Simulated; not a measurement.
We consider cubic perovskite CsCaF₃, described by PBEsol+SOC (PAW).

Run with plane-wave cutoff 520 eV, 8×8×8 k mesh, Fermi–Dirac smearing 0.01 eV, PAW data made under PBE.

Computed points:

```csv
V (Å³/atom),E − E_lowest (meV/atom),P (GPa)
17.058,12.20,3.82
17.421,5.20,2.39
17.784,1.25,1.12
18.147,0.00,0.00
18.510,1.17,-1.01
18.873,4.48,-1.90
19.236,9.70,-2.70
```

Q: Estimate the bulk modulus from the pressures at 17.784 and 18.510 Å³/atom, and compare it with a fit to all energies.

A: B = −V dP/dV. Between V = 17.784 and 18.510 Å³/atom, dP/dV = (-1.01 − (1.12))/(18.510 − 17.784) = -2.93 GPa per Å³/atom; at the midpoint 18.147 Å³/atom this gives B ≈ 53.2 GPa. The third-order Birch–Murnaghan fit gives V0 = 18.146 Å³/atom, B0 = 53.2 GPa, B′ = 4.8, which lies within 1 % of that estimate.

Measured, for comparison: bulk modulus 50.9 GPa (room temperature, not corrected to a static lattice; as tabulated in Vaitheeswaran et al. (2016), arXiv:1609.00541). Computed (rounded) less measured: bulk modulus +5 %. A static lattice is as a rule a little smaller and stiffer than an uncorrected measurement, which narrows the difference in the bulk modulus and would widen misses of the other sign.

Note: the relaxation could not lower the start's symmetry, so the cell can be a saddle point above a distorted one.

The computed numbers hold no vibrational or temperature effects.
